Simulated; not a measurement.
```yaml
crystal:
  lattice:
    - [19.50000, 0.00000, 0.00000]
    - [0.00000, 19.50000, 0.00000]
    - [0.00000, 0.00000, 3.89472]
  atoms:
    - { symbol: Li, position: [0.29840, 0.29840, 0.00000] }
    - { symbol: F, position: [0.29362, 0.29362, 0.50000] }
    - { symbol: F, position: [0.28961, 0.39707, 0.00000] }
    - { symbol: Li, position: [0.29253, 0.39599, 0.50000] }
    - { symbol: Li, position: [0.29201, 0.50000, 0.00000] }
    - { symbol: F, position: [0.28831, 0.50000, 0.50000] }
    - { symbol: F, position: [0.28961, 0.60293, 0.00000] }
    - { symbol: Li, position: [0.29253, 0.60401, 0.50000] }
    - { symbol: Li, position: [0.29840, 0.70160, 0.00000] }
    - { symbol: F, position: [0.29362, 0.70638, 0.50000] }
    - { symbol: F, position: [0.39707, 0.28961, 0.00000] }
    - { symbol: Li, position: [0.39599, 0.29253, 0.50000] }
    - { symbol: Li, position: [0.39631, 0.39631, 0.00000] }
    - { symbol: F, position: [0.39636, 0.39636, 0.50000] }
    - { symbol: F, position: [0.39549, 0.50000, 0.00000] }
    - { symbol: Li, position: [0.39492, 0.50000, 0.50000] }
    - { symbol: Li, position: [0.39631, 0.60369, 0.00000] }
    - { symbol: F, position: [0.39636, 0.60364, 0.50000] }
    - { symbol: F, position: [0.39707, 0.71039, 0.00000] }
    - { symbol: Li, position: [0.39599, 0.70747, 0.50000] }
    - { symbol: Li, position: [0.50000, 0.29201, 0.00000] }
    - { symbol: F, position: [0.50000, 0.28831, 0.50000] }
    - { symbol: F, position: [0.50000, 0.39549, 0.00000] }
    - { symbol: Li, position: [0.50000, 0.39492, 0.50000] }
    - { symbol: Li, position: [0.50000, 0.50000, 0.00000] }
    - { symbol: F, position: [0.50000, 0.50000, 0.50000] }
    - { symbol: F, position: [0.50000, 0.60451, 0.00000] }
    - { symbol: Li, position: [0.50000, 0.60508, 0.50000] }
    - { symbol: Li, position: [0.50000, 0.70799, 0.00000] }
    - { symbol: F, position: [0.50000, 0.71169, 0.50000] }
    - { symbol: F, position: [0.60293, 0.28961, 0.00000] }
    - { symbol: Li, position: [0.60401, 0.29253, 0.50000] }
    - { symbol: Li, position: [0.60369, 0.39631, 0.00000] }
    - { symbol: F, position: [0.60364, 0.39636, 0.50000] }
    - { symbol: F, position: [0.60451, 0.50000, 0.00000] }
    - { symbol: Li, position: [0.60508, 0.50000, 0.50000] }
    - { symbol: Li, position: [0.60369, 0.60369, 0.00000] }
    - { symbol: F, position: [0.60364, 0.60364, 0.50000] }
    - { symbol: F, position: [0.60293, 0.71039, 0.00000] }
    - { symbol: Li, position: [0.60401, 0.70747, 0.50000] }
    - { symbol: Li, position: [0.70160, 0.29840, 0.00000] }
    - { symbol: F, position: [0.70638, 0.29362, 0.50000] }
    - { symbol: F, position: [0.71039, 0.39707, 0.00000] }
    - { symbol: Li, position: [0.70747, 0.39599, 0.50000] }
    - { symbol: Li, position: [0.70799, 0.50000, 0.00000] }
    - { symbol: F, position: [0.71169, 0.50000, 0.50000] }
    - { symbol: F, position: [0.71039, 0.60293, 0.00000] }
    - { symbol: Li, position: [0.70747, 0.60401, 0.50000] }
    - { symbol: Li, position: [0.70160, 0.70160, 0.00000] }
    - { symbol: F, position: [0.70638, 0.70638, 0.50000] }
```

The numbers are results of PBE (plane waves to 420 eV, PAW), not measurements. Mesh 1×1×8. No spin polarisation. One-dimensional cell, images about 11 Å apart. An idealised model, cut from the bulk lattice. Symmetry and one short period hold its shape; lower forms weren't sought.

Q: Tabulate the two highest filled and two lowest empty levels along the axis, from the valence top.

A: 
```json
[
 {"k (2π/c)": "0.000", "v2 (eV)": "-0.11", "v1 (eV)": "-0.10", "c1 (eV)": "–", "c2 (eV)": "–"},
 {"k (2π/c)": "0.042", "v2 (eV)": "-0.11", "v1 (eV)": "-0.11", "c1 (eV)": "–", "c2 (eV)": "–"},
 {"k (2π/c)": "0.083", "v2 (eV)": "-0.12", "v1 (eV)": "-0.12", "c1 (eV)": "–", "c2 (eV)": "–"},
 {"k (2π/c)": "0.125", "v2 (eV)": "-0.12", "v1 (eV)": "-0.12", "c1 (eV)": "–", "c2 (eV)": "–"},
 {"k (2π/c)": "0.167", "v2 (eV)": "-0.12", "v1 (eV)": "-0.11", "c1 (eV)": "–", "c2 (eV)": "–"},
 {"k (2π/c)": "0.208", "v2 (eV)": "-0.11", "v1 (eV)": "-0.10", "c1 (eV)": "–", "c2 (eV)": "–"},
 {"k (2π/c)": "0.250", "v2 (eV)": "-0.10", "v1 (eV)": "-0.09", "c1 (eV)": "–", "c2 (eV)": "–"},
 {"k (2π/c)": "0.292", "v2 (eV)": "-0.09", "v1 (eV)": "-0.08", "c1 (eV)": "–", "c2 (eV)": "–"},
 {"k (2π/c)": "0.333", "v2 (eV)": "-0.08", "v1 (eV)": "-0.08", "c1 (eV)": "–", "c2 (eV)": "–"},
 {"k (2π/c)": "0.375", "v2 (eV)": "-0.06", "v1 (eV)": "-0.06", "c1 (eV)": "–", "c2 (eV)": "–"},
 {"k (2π/c)": "0.417", "v2 (eV)": "-0.04", "v1 (eV)": "-0.03", "c1 (eV)": "–", "c2 (eV)": "–"},
 {"k (2π/c)": "0.458", "v2 (eV)": "-0.02", "v1 (eV)": "-0.01", "c1 (eV)": "–", "c2 (eV)": "–"},
 {"k (2π/c)": "0.500", "v2 (eV)": "-0.02", "v1 (eV)": "0.00", "c1 (eV)": "–", "c2 (eV)": "–"}
]
```
A dash stands for levels within 1 eV of the vacuum level or above it.
